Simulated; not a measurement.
Electronic density of states of amorphous Ga$_{24}$O$_{36}$, density 4.73 g/cm³, on a 2×2×2 Γ-centred mesh with a Gaussian width of 0.1 eV; energies count from the Fermi level, whose place inside the gap is arbitrary. Cell and mesh are small, so fine structure isn't converged. These are PBE, scalar-relativistic without spin-orbit coupling (plane waves to 420 eV, PAW) values and carry that method's errors. Sampling: a 2×2×2 Γ-centred mesh; Fermi-Dirac width 0.02 eV; no spin polarisation. At PBE the levels at the filled edge of the gap are localised (band-tail or defect states), and the nearest spread-out levels lie 2.1 eV apart at the zone centre.

The cell was made by melting and quenching with the CHGNet potential and then relaxed with DFT. O atoms were pushed apart under 1.9 Å during the dynamics, to hinder bonds among them. The hot cell started wider than the set density and was brought back towards it in steps. It is the lowest in DFT energy of 8 quenches. It is a model cell: composition and starting density were chosen by hand, and all elements were melted together. No dispersion term was used. Its density started from a set value of 4.60 and ended at 4.73 g/cm³. The quench (nominally 88 K/ps over its main leg) was far faster than any real one, so the model tends to hold more defects than a real film. Values belong to this one cell and scatter from quench to quench. Volume and shape were free in the relaxation.

(E - EF (eV), states/(eV atom)): (-12.00, 0.00); (-11.90, 0.00); (-11.80, 0.00); (-11.70, 0.00); (-11.60, 0.00); (-11.50, 0.00); (-11.40, 0.00); (-11.30, 0.00); (-11.20, 0.00); (-11.10, 0.00); (-11.00, 0.00); (-10.90, 0.00); (-10.80, 0.00); (-10.70, 0.00); (-10.60, 0.00); (-10.50, 0.00); (-10.40, 0.00); (-10.30, 0.00); (-10.20, 0.00); (-10.10, 0.00); (-10.00, 0.00); (-9.90, 0.00); (-9.80, 0.00); (-9.70, 0.00); (-9.60, 0.00); (-9.50, 0.00); (-9.40, 0.00); (-9.30, 0.00); (-9.20, 0.00); (-9.10, 0.00); (-9.00, 0.00); (-8.90, 0.00); (-8.80, 0.00); (-8.70, 0.00); (-8.60, 0.00); (-8.50, 0.00); (-8.40, 0.00); (-8.30, 0.00); (-8.20, 0.00); (-8.10, 0.00); (-8.00, 0.03); (-7.90, 0.15); (-7.80, 0.20); (-7.70, 0.18); (-7.60, 0.24); (-7.50, 0.33); (-7.40, 0.44); (-7.30, 0.45); (-7.20, 0.35); (-7.10, 0.32); (-7.00, 0.35); (-6.90, 0.34); (-6.80, 0.28); (-6.70, 0.26); (-6.60, 0.32); (-6.50, 0.39); (-6.40, 0.27); (-6.30, 0.23); (-6.20, 0.27); (-6.10, 0.28); (-6.00, 0.27); (-5.90, 0.26); (-5.80, 0.24); (-5.70, 0.26); (-5.60, 0.37); (-5.50, 0.37); (-5.40, 0.40); (-5.30, 0.44); (-5.20, 0.48); (-5.10, 0.47); (-5.00, 0.47); (-4.90, 0.47); (-4.80, 0.46); (-4.70, 0.45); (-4.60, 0.47); (-4.50, 0.49); (-4.40, 0.51); (-4.30, 0.55); (-4.20, 0.53); (-4.10, 0.53); (-4.00, 0.61); (-3.90, 0.55); (-3.80, 0.55); (-3.70, 0.63); (-3.60, 0.65); (-3.50, 0.62); (-3.40, 0.66); (-3.30, 0.67); (-3.20, 0.66); (-3.10, 0.67); (-3.00, 0.72); (-2.90, 0.72); (-2.80, 0.65); (-2.70, 0.66); (-2.60, 0.69); (-2.50, 0.77); (-2.40, 0.82); (-2.30, 0.80); (-2.20, 0.85); (-2.10, 0.93); (-2.00, 0.95); (-1.90, 0.93); (-1.80, 0.85); (-1.70, 0.87); (-1.60, 0.91); (-1.50, 0.85); (-1.40, 0.83); (-1.30, 0.70); (-1.20, 0.37); (-1.10, 0.22); (-1.00, 0.16); (-0.90, 0.17); (-0.80, 0.09); (-0.70, 0.01); (-0.60, 0.00); (-0.50, 0.00); (-0.40, 0.00); (-0.30, 0.00); (-0.20, 0.00); (-0.10, 0.00); (0.00, 0.00); (0.10, 0.00); (0.20, 0.00); (0.30, 0.00); (0.40, 0.00); (0.50, 0.00); (0.60, 0.00); (0.70, 0.00); (0.80, 0.02); (0.90, 0.02); (1.00, 0.00); (1.10, 0.00); (1.20, 0.00); (1.30, 0.00); (1.40, 0.00); (1.50, 0.00); (1.60, 0.00); (1.70, 0.01); (1.80, 0.05); (1.90, 0.07); (2.00, 0.05); (2.10, 0.02); (2.20, 0.02); (2.30, 0.05); (2.40, 0.06); (2.50, 0.05); (2.60, 0.06); (2.70, 0.09); (2.80, 0.12); (2.90, 0.09); (3.00, 0.07); (3.10, 0.07); (3.20, 0.07); (3.30, 0.07); (3.40, 0.08); (3.50, 0.13); (3.60, 0.18); (3.70, 0.16); (3.80, 0.17); (3.90, 0.15); (4.00, 0.13); (4.10, 0.17); (4.20, 0.22); (4.30, 0.22); (4.40, 0.17); (4.50, 0.21); (4.60, 0.28); (4.70, 0.32); (4.80, 0.29); (4.90, 0.29); (5.00, 0.31); (5.10, 0.31); (5.20, 0.31); (5.30, 0.32); (5.40, 0.34); (5.50, 0.34); (5.60, 0.34); (5.70, 0.37); (5.80, 0.32); (5.90, 0.31); (6.00, 0.30); (6.10, 0.31); (6.20, 0.30); (6.30, 0.30); (6.40, 0.27); (6.50, 0.31); (6.60, 0.34); (6.70, 0.35); (6.80, 0.30); (6.90, 0.29); (7.00, 0.32); (7.10, 0.38); (7.20, 0.42); (7.30, 0.41); (7.40, 0.42); (7.50, 0.39)

The level gap on this mesh is 1.70 eV; the broadening fills part of it in the curve.
